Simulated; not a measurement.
Step 2 of the relaxation of P on the Ge site in ordered Si7Ge alloy, charge +1: positions (Å) and forces (eV/Å). Calculation: PBE, PAW (plane waves to 420 eV). 2×2×2 shifted k-points, no spin polarisation. The relaxation began from the geometry relaxed at the charge before, with small random moves.

```
64
Lattice="11.0023 0.0000 0.0000 0.0000 11.0023 0.0000 0.0000 0.0000 11.0023" Properties=species:S:1:pos:R:3:forces:R:3 pbc="T T T"
P     -0.0093    -0.0042     0.0019    0.1191    0.0555   -0.0345
Si    -0.0175     2.7447     2.7443   -0.0723   -0.0879   -0.0593
Si     1.3692     1.3640     1.3672   -0.1255    0.1000   -0.1326
Si     1.3875     4.1005     4.0968    0.0463    0.0404    0.0650
Si     2.7285    -0.0164     2.7265    0.1016   -0.0903    0.1708
Si     2.7433     2.7447    -0.0265   -0.0213   -0.0446    0.0863
Si     4.0970     1.3961     4.0927   -0.0299   -0.0248   -0.0011
Si     4.0975     4.1048     1.3931   -0.0007   -0.0078   -0.0044
Ge    -0.0030    -0.0010     5.5030   -0.0178   -0.0033   -0.0067
Si     0.0150     2.7281     8.2626    0.0106    0.1382   -0.0228
Si     1.3913     1.3928     6.8830   -0.0213    0.0229   -0.0695
Si     1.3899     4.1146     9.6109   -0.0483    0.0070   -0.0743
Si     2.7340     0.0233     8.2536    0.0306   -0.0635    0.0921
Si     2.7481     2.7549     5.4935    0.0083   -0.0269    0.0007
Si     4.1161     1.3940     9.6064   -0.0044   -0.0332   -0.0300
Si     4.1073     4.1120     6.8854   -0.0012   -0.0145    0.0198
Ge    -0.0019     5.5032    -0.0036   -0.0086   -0.0195   -0.0095
Si     0.0098     8.2581     2.7352    0.0500    0.0475   -0.0272
Si     1.3910     6.8819     1.3871   -0.0068    0.0364    0.0363
Si     1.3841     9.6093     4.1165    0.0102    0.0120   -0.0729
Si     2.7458     5.4975     2.7518    0.0177    0.0187   -0.0120
Si     2.7443     8.2574     0.0168   -0.0891   -0.0025   -0.0672
Si     4.1075     6.8888     4.1095   -0.0096    0.0107   -0.0107
Si     4.1088     9.6057     1.3883    0.0465    0.0454    0.0304
Ge    -0.0045     5.5017     5.5002   -0.0198   -0.0157   -0.0113
Si    -0.0276     8.2569     8.2596    0.0806    0.0151   -0.0705
Si     1.3934     6.9015     6.8950   -0.0128    0.0103    0.0367
Si     1.3570     9.6323     9.6317    0.0461    0.0363    0.0371
Si     2.7466     5.4995     8.2457    0.0134    0.0161    0.0081
Si     2.7487     8.2514     5.4964    0.0051   -0.0124    0.0173
Si     4.0995     6.8971     9.6039    0.0006   -0.0038   -0.0300
Si     4.0939     9.6063     6.9002    0.0153   -0.0026   -0.0197
Ge     5.4942    -0.0037    -0.0021    0.0065    0.0030   -0.0155
Si     5.4952     2.7557     2.7467    0.0039   -0.0198    0.0095
Si     6.8773     1.3929     1.3857    0.0566    0.0230    0.0141
Si     6.8841     4.1122     4.1088    0.0222   -0.0005   -0.0109
Si     8.2597     0.0213     2.7394   -0.0480   -0.0004   -0.0589
Si     8.2613     2.7464     0.0123   -0.0166   -0.0507    0.0520
Si     9.6039     1.3887     4.1177    0.0596    0.0612    0.0038
Si     9.6099     4.1204     1.3907   -0.0130   -0.0168    0.0045
Ge     5.4953    -0.0037     5.4964   -0.0011    0.0218   -0.0056
Si     5.4998     2.7523     8.2449    0.0027    0.0171    0.0019
Si     6.8963     1.3944     6.8965   -0.0116    0.0106   -0.0138
Si     6.8977     4.1021     9.6053   -0.0057   -0.0025   -0.0345
Si     8.2522    -0.0182     8.2581    0.0969   -0.0044   -0.0241
Si     8.2451     2.7529     5.4994   -0.0163   -0.0059   -0.0039
Si     9.6376     1.3627     9.6389   -0.0806   -0.0468   -0.0172
Si     9.5998     4.0989     6.9006    0.0485   -0.0219    0.0212
Ge     5.5012     5.5020    -0.0008   -0.0237   -0.0011   -0.0076
Si     5.4966     8.2512     2.7512    0.0065   -0.0136   -0.0110
Si     6.8964     6.9052     1.3914    0.0235    0.0109    0.0105
Si     6.9002     9.6073     4.0950   -0.0309    0.0030    0.0093
Si     8.2442     5.5027     2.7479   -0.0013    0.0077    0.0082
Si     8.2544     8.2680    -0.0261    0.0550   -0.0786    0.0128
Si     9.6040     6.9008     4.0939   -0.0337   -0.0349    0.0273
Si     9.6320     9.6432     1.3560   -0.0213   -0.0684    0.0758
Ge     5.4960     5.5011     5.4986    0.0023   -0.0047   -0.0065
Si     5.4957     8.2484     8.2452   -0.0031    0.0048    0.0099
Si     6.8857     6.8901     6.8843    0.0099    0.0058    0.0130
Si     6.8818     9.6111     9.6047   -0.0758   -0.0002   -0.0137
Si     8.2440     5.5002     8.2468    0.0035    0.0044   -0.0067
Si     8.2438     8.2468     5.4907    0.0214   -0.0011    0.0206
Si     9.6098     6.8848     9.6025   -0.0939   -0.0211    0.0771
Si     9.6055     9.6024     6.8798   -0.0548    0.0610    0.0238
```

The cell's energy here lies 0.010 eV above the relaxed end, reached after 4 steps.
